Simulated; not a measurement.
# TeO2, pressure series

Start from TeO2 (space group P2_12_12_1, No. 19; a = 4.2927 Å, b = 4.9416 Å, c = 8.5636 Å).

Cell and atoms are relaxed at each pressure.

The values are results of PBEsol, PAW, 420 eV (no SOC), not measurements.

```tsv
change	electron mass	density	smallest direct gap
base	0.40 mₑ along a, 0.84 mₑ along b, 0.92 mₑ along c (off the special points)	5.84 g/cm³	3.10 eV
pressure −2 GPa	0.48 mₑ along a, 0.98 mₑ along b, 1.3 mₑ along c (off the special points)	4.95 g/cm³	3.20 eV
pressure −1 GPa	0.43 mₑ along a, 0.86 mₑ along b, 1.0 mₑ along c (off the special points)	[?]	3.13 eV
pressure 0.3 GPa	0.40 mₑ along a, 0.84 mₑ along b, 0.91 mₑ along c (off the special points)	[?]	3.10 eV
pressure 0.7 GPa	0.39 mₑ along a, 0.84 mₑ along b, 0.90 mₑ along c (off the special points)	[?]	[?]
```

Problem. Some entries are withheld; estimate them.

Solution. 
- pressure −1 GPa, density: 5.56 g/cm³
- pressure 0.3 GPa, density: 5.90 g/cm³
- pressure 0.7 GPa, density: 5.99 g/cm³
- pressure 0.7 GPa, smallest direct gap: 3.08 eV

Spin-orbit coupling, missing from the scalar runs, can matter with Te. Load acts through the strain it causes; cell and atoms are relaxed under it. The smallest direct gap is the smallest one found on the k-points sampled (a 6×6×3 mesh and a band path), so the true minimum between them can be slightly lower. Effective masses come from finite differences of ±0.01 Å⁻¹ around the lowest conduction state on those k-points, which needn't be the exact band minimum. They are the principal values of the mass tensor, each named after the nearest cell axis; the principal axes are tilted from a and b, so the masses exactly along a and b differ slightly (base: 0.41 and 0.80 mₑ). Whether these cells are dynamically stable was not tested.
